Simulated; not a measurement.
The parent structure is CoSi (space group P2_13, No. 198; non-magnetic).

```yaml
crystal:
  lattice:
    - [4.43111, 0.00000, 0.00000]
    - [0.00000, 4.43111, 0.00000]
    - [0.00000, 0.00000, 4.43111]
  atoms:
    - { symbol: Co, position: [0.14502, 0.14502, 0.14502] }
    - { symbol: Co, position: [0.64502, 0.35498, 0.85498] }
    - { symbol: Co, position: [0.85498, 0.64502, 0.35498] }
    - { symbol: Co, position: [0.35498, 0.85498, 0.64502] }
    - { symbol: Si, position: [0.84316, 0.84316, 0.84316] }
    - { symbol: Si, position: [0.34316, 0.65684, 0.15684] }
    - { symbol: Si, position: [0.15684, 0.34316, 0.65684] }
    - { symbol: Si, position: [0.65684, 0.15684, 0.34316] }
```

Cartesian axes are those of the cell as printed.

The values are results of PBE/PAW, scalar-relativistic without spin-orbit coupling, earlier PAW set, not measurements.

Base values:

The pressure is 0.0 GPa. The shortest interatomic distance comes out as 2.317 Å and the band gap comes out as zero.

The change: uniaxial strain ε_zz = −4.59 %, all other strain components held at zero; the atoms relax in the strained cell.

**Question.** Predict the new pressure.

**Answer.** The pressure (mean of the normal stresses, compression positive) goes from zero to 12.1 GPa.

**Question.** What does the calculation give for the shortest interatomic distance after the change?

**Answer.** The shortest interatomic distance decreases by 0.0595 Å, from 2.317 Å to 2.257 Å.

**Question.** What does the calculation give for the energy relative to the base after the change?

**Answer.** The energy increases by 31 meV/atom.

**Question.** What happens to the band gap?

**Answer.** The band gap is still zero.

No phonon test of stability was made. Seeded moments were not kept for the base. All final runs are without spin polarisation. A zero or small gap of CoSi can be the functional's error rather than a property of the material.
